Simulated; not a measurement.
A structure of fcc Pd (1 1 1) on diamond (1 1 1) (film strained to the substrate, faces as cut) off equilibrium:

```
CELL_PARAMETERS angstrom
      5.05093     0.00000    -0.00582
      2.52547     4.37424    -0.00185
      1.97203     1.28160    23.38157
ATOMIC_POSITIONS crystal
  C  0.94293 0.56371 0.06106
  C  0.44185 0.56577 0.06094
  C  0.94298 0.06687 0.06103
  C  0.44007 0.06664 0.06110
  C  0.27935 0.90528 0.04263
  C  0.77993 0.90476 0.04168
  C  0.27922 0.40387 0.04261
  C  0.78000 0.40439 0.04262
  C  0.58773 0.20610 0.15043
  C  0.08768 0.20615 0.15048
  C  0.58772 0.70619 0.15043
  C  0.08758 0.70623 0.15042
  C  0.92589 0.54635 0.12870
  C  0.42610 0.54592 0.12861
  C  0.92589 0.04569 0.12869
  C  0.42663 0.04563 0.12871
  C  0.23386 0.84682 0.23876
  C  0.73385 0.84681 0.23876
  C  0.23385 0.34683 0.23877
  C  0.73386 0.34681 0.23877
  C  0.57238 0.18664 0.21669
  C  0.07236 0.18667 0.21669
  C  0.57238 0.68666 0.21668
  C  0.07232 0.68669 0.21668
  C  0.88002 0.48715 0.32698
  C  0.38003 0.48718 0.32696
  C  0.87999 0.98713 0.32698
  C  0.37996 0.98722 0.32697
  C  0.21849 0.82708 0.30488
  C  0.71848 0.82706 0.30489
  C  0.21850 0.32710 0.30489
  C  0.71852 0.32705 0.30489
  C  0.52619 0.12744 0.41518
  C  0.02616 0.12729 0.41522
  C  0.52627 0.62751 0.41515
  C  0.02649 0.62717 0.41518
  C  0.86478 0.46724 0.39311
  C  0.36481 0.46731 0.39308
  C  0.86471 0.96720 0.39312
  C  0.36461 0.96742 0.39310
  C  0.17333 0.76696 0.50321
  C  0.67378 0.76789 0.50309
  C  0.17338 0.26611 0.50334
  C  0.67169 0.26806 0.50320
  C  0.51118 0.10735 0.48144
  C  0.01100 0.10707 0.48145
  C  0.51138 0.60760 0.48135
  C  0.01203 0.60661 0.48141
  C  0.81915 0.40887 0.58851
  C  0.31603 0.40773 0.59012
  C  0.82118 0.91097 0.58970
  C  0.32457 0.90238 0.59006
  C  0.15861 0.74637 0.57034
  C  0.66061 0.74515 0.57023
  C  0.15537 0.24577 0.57085
  C  0.65706 0.24983 0.57054
  Pd 0.47382 0.71416 0.67184
  Pd 0.82544 0.00694 0.67317
  Pd 0.18351 0.36223 0.67372
  Pd 0.16386 0.99111 0.76810
  Pd 0.50081 0.32491 0.76775
  Pd 0.83161 0.65505 0.76850
  Pd 0.82136 0.29234 0.86240
  Pd 0.15765 0.62150 0.86215
  Pd 0.48680 0.95826 0.86193
  Pd 0.47081 0.59647 0.95680
  Pd 0.80344 0.92907 0.95559
  Pd 0.13858 0.26205 0.95696
```

All values below come from PBE (plane waves to 420 eV, PAW). Spin–orbit coupling is left out; the runs are not spin-polarised. Its k-point mesh 6×6×1, Fermi–Dirac width 0.05 eV.

What forces act on the atoms (eV/Å, in the order given), and what is the pressure?


| atom | Fx | Fy | Fz |
|---|---|---|---|
| C1 | -0.008 | 0.666 | 0.338 |
| C2 | -0.004 | 0.016 | 0.463 |
| C3 | -0.588 | -0.342 | 0.418 |
| C4 | 0.567 | -0.341 | 0.338 |
| C5 | -0.071 | 0.165 | -1.015 |
| C6 | 0.073 | 0.047 | -0.024 |
| C7 | -0.059 | -0.116 | -1.012 |
| C8 | 0.139 | -0.015 | -1.098 |
| C9 | 0.006 | -0.008 | -0.082 |
| C10 | 0.005 | -0.005 | 0.008 |
| C11 | 0.009 | 0.001 | -0.092 |
| C12 | 0.009 | 0.004 | -0.079 |
| C13 | 0.015 | -0.138 | 0.286 |
| C14 | -0.024 | 0.016 | 0.522 |
| C15 | 0.127 | 0.071 | 0.270 |
| C16 | -0.121 | 0.061 | 0.289 |
| C17 | -0.002 | -0.001 | -0.071 |
| C18 | 0.000 | -0.007 | -0.068 |
| C19 | -0.005 | -0.011 | -0.071 |
| C20 | 0.005 | -0.014 | -0.068 |
| C21 | -0.011 | 0.014 | 0.098 |
| C22 | -0.002 | -0.001 | 0.098 |
| C23 | -0.022 | -0.010 | 0.103 |
| C24 | 0.006 | -0.012 | 0.102 |
| C25 | 0.006 | -0.010 | -0.046 |
| C26 | 0.008 | -0.011 | -0.038 |
| C27 | -0.001 | -0.009 | -0.049 |
| C28 | 0.002 | 0.001 | -0.049 |
| C29 | -0.001 | -0.003 | 0.057 |
| C30 | -0.003 | -0.001 | 0.048 |
| C31 | -0.002 | 0.000 | 0.044 |
| C32 | -0.005 | 0.004 | 0.045 |
| C33 | -0.008 | 0.001 | -0.106 |
| C34 | -0.009 | -0.005 | -0.103 |
| C35 | 0.031 | 0.015 | -0.087 |
| C36 | 0.027 | -0.051 | -0.094 |
| C37 | -0.004 | 0.003 | 0.056 |
| C38 | -0.003 | 0.006 | 0.064 |
| C39 | 0.012 | 0.003 | 0.077 |
| C40 | -0.001 | -0.014 | 0.066 |
| C41 | 0.046 | 0.007 | -0.324 |
| C42 | 0.127 | -0.095 | -0.442 |
| C43 | -0.204 | -0.085 | -0.435 |
| C44 | 0.058 | 0.168 | -0.397 |
| C45 | 0.007 | -0.012 | 0.105 |
| C46 | 0.002 | -0.010 | 0.013 |
| C47 | -0.020 | -0.011 | -0.007 |
| C48 | -0.018 | 0.047 | 0.030 |
| C49 | -0.100 | 0.070 | 1.291 |
| C50 | -0.061 | 0.004 | -0.029 |
| C51 | 0.185 | 0.127 | 0.154 |
| C52 | -0.001 | -0.088 | 0.039 |
| C53 | -0.101 | -0.032 | -0.218 |
| C54 | 0.172 | 0.615 | -0.341 |
| C55 | 0.554 | -0.366 | -0.211 |
| C56 | -0.693 | -0.299 | -0.415 |
| Pd57 | 0.075 | -0.167 | 0.342 |
| Pd58 | 0.063 | -0.024 | 0.411 |
| Pd59 | 0.066 | 0.139 | 0.331 |
| Pd60 | -0.137 | 0.124 | -0.125 |
| Pd61 | 0.145 | -0.008 | -0.002 |
| Pd62 | -0.111 | -0.078 | -0.086 |
| Pd63 | -0.022 | 0.093 | -0.127 |
| Pd64 | -0.004 | 0.038 | 0.106 |
| Pd65 | -0.036 | -0.024 | 0.092 |
| Pd66 | 0.022 | -0.044 | 0.685 |
| Pd67 | -0.097 | -0.056 | -0.597 |
| Pd68 | -0.009 | 0.001 | 0.617 |

Pressure: -1.74 GPa.
